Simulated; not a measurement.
Consider this model of amorphous Cu22Sn3I28.

```yaml
crystal:
  lattice:
    - [11.65266, -0.36572, -0.00611]
    - [-0.36572, 11.54879, 0.64151]
    - [-0.00611, 0.64151, 11.51652]
  atoms:
    - { symbol: Cu, position: [0.26868, 0.26407, 0.03504] }
    - { symbol: Cu, position: [0.80367, 0.10805, 0.16771] }
    - { symbol: Cu, position: [0.26583, 0.82565, 0.25160] }
    - { symbol: Cu, position: [0.58165, 0.32767, 0.42405] }
    - { symbol: Cu, position: [0.17557, 0.24568, 0.24640] }
    - { symbol: Cu, position: [0.49803, 0.90172, 0.02633] }
    - { symbol: Cu, position: [0.36274, 0.07320, 0.06662] }
    - { symbol: Cu, position: [0.00977, 0.55642, 0.50117] }
    - { symbol: Cu, position: [0.01228, 0.38594, 0.67116] }
    - { symbol: Cu, position: [0.97276, 0.95081, 0.44580] }
    - { symbol: Cu, position: [0.65676, 0.34931, 0.63443] }
    - { symbol: Cu, position: [0.31576, 0.93268, 0.91301] }
    - { symbol: Cu, position: [0.28178, 0.42772, 0.32094] }
    - { symbol: Cu, position: [0.84879, 0.48487, 0.18715] }
    - { symbol: Cu, position: [0.69727, 0.80632, 0.90294] }
    - { symbol: Cu, position: [0.89175, 0.27224, 0.29514] }
    - { symbol: Cu, position: [0.29729, 0.15042, 0.85410] }
    - { symbol: Cu, position: [0.80309, 0.68869, 0.76742] }
    - { symbol: Cu, position: [0.56704, 0.66889, 0.80224] }
    - { symbol: Cu, position: [0.50509, 0.09384, 0.89753] }
    - { symbol: Cu, position: [0.31245, 0.85839, 0.62671] }
    - { symbol: Cu, position: [0.66641, 0.82497, 0.65655] }
    - { symbol: Sn, position: [0.50147, 0.88735, 0.79392] }
    - { symbol: Sn, position: [0.81274, 0.41079, 0.45378] }
    - { symbol: Sn, position: [0.50578, 0.50971, 0.52969] }
    - { symbol: I, position: [0.67246, 0.48185, 0.80373] }
    - { symbol: I, position: [0.50773, 0.93961, 0.53090] }
    - { symbol: I, position: [0.99052, 0.61838, 0.28796] }
    - { symbol: I, position: [0.04401, 0.17429, 0.42439] }
    - { symbol: I, position: [0.36359, 0.64174, 0.70741] }
    - { symbol: I, position: [0.84563, 0.23594, 0.69167] }
    - { symbol: I, position: [0.99404, 0.60372, 0.70991] }
    - { symbol: I, position: [0.17519, 0.32685, 0.83228] }
    - { symbol: I, position: [0.38348, 0.63385, 0.33088] }
    - { symbol: I, position: [0.86127, 0.91295, 0.26034] }
    - { symbol: I, position: [0.46525, 0.95220, 0.23256] }
    - { symbol: I, position: [0.88125, 0.30858, 0.06951] }
    - { symbol: I, position: [0.16592, 0.84013, 0.44973] }
    - { symbol: I, position: [0.19146, 0.43460, 0.52779] }
    - { symbol: I, position: [0.49365, 0.26981, 0.03247] }
    - { symbol: I, position: [0.51765, 0.68098, 0.02674] }
    - { symbol: I, position: [0.87550, 0.91083, 0.65486] }
    - { symbol: I, position: [0.19615, 0.44745, 0.11786] }
    - { symbol: I, position: [0.37992, 0.23445, 0.37629] }
    - { symbol: I, position: [0.14680, 0.07279, 0.12349] }
    - { symbol: I, position: [0.86339, 0.68682, 0.99563] }
    - { symbol: I, position: [0.70255, 0.15716, 0.37618] }
    - { symbol: I, position: [0.63558, 0.48152, 0.24372] }
    - { symbol: I, position: [0.71390, 0.02162, 0.96121] }
    - { symbol: I, position: [0.18973, 0.99260, 0.73481] }
    - { symbol: I, position: [0.69893, 0.68158, 0.48913] }
    - { symbol: I, position: [0.48066, 0.20537, 0.69343] }
    - { symbol: I, position: [0.20070, 0.77690, 0.04930] }
```

Method: PBE-D3(BJ), scalar-relativistic without spin-orbit coupling (plane waves to 420 eV, PAW). Neutral PBE cell, which sets pressure and energy at the relaxed geometry: sampling: a 2×2×2 Γ-centred mesh; Fermi-Dirac width 0.05 eV; no spin polarisation.

It comes from a melt-quench run on a machine-learned potential (CHGNet), relaxed afterwards by DFT. The hot cell started wider than the set density and was brought back towards it in steps. It is the lowest in DFT energy of 3 quenches. It is a model cell: composition and starting density were chosen by hand, and all elements were melted together. The geometry includes D3(BJ) dispersion. Its density started from a set value of 6.04 and ended at 5.71 g/cm³. The quench (nominally 76 K/ps over its main leg) was far faster than any real one, so the model tends to hold more defects than a real film. Values belong to this one cell and scatter from quench to quench. Volume and shape were free in the relaxation.

### Question
Give the spacing of the highest filled and lowest empty levels.

### Answer

The relaxation left a pressure of 0.01 GPa on a 2×2×2 Γ-centred mesh, and the largest force and stress component on that mesh (the relaxation ran on one k-point at (1/4, 1/4, 1/4)) is 0.06 eV/Å and 0.03 GPa. There is no gap on a 2×2×2 Γ-centred mesh (PBE): counted by band filling, the highest filled and lowest empty bands overlap by 0.06 eV, about the smearing width.

### Question
At PBE and the zone centre, how localised are the states just below and above the Fermi level (participation number: the atoms over which a state spreads)?

### Answer
The highest filled state is spread over 23.0 atoms' worth, largest on Cu5, with weights by element (charge in smoothed Voronoi cells) I 0.50, Cu 0.47, Sn 0.03. The lowest empty state is spread over 34.4 atoms' worth, largest on Cu13, with weights by element (charge in smoothed Voronoi cells) I 0.55, Cu 0.43, Sn 0.02.

The levels at the Fermi energy are partly filled. A closed spacing in one fast-quenched cell at PBE doesn't show the material to be a metal.

Neighbours within Cu-Cu 3.20 Å, Cu-Sn 3.25 Å, Cu-I 3.14 Å, Sn-Sn 3.34 Å, Sn-I 3.34 Å, I-I 3.34 Å count as bonded.
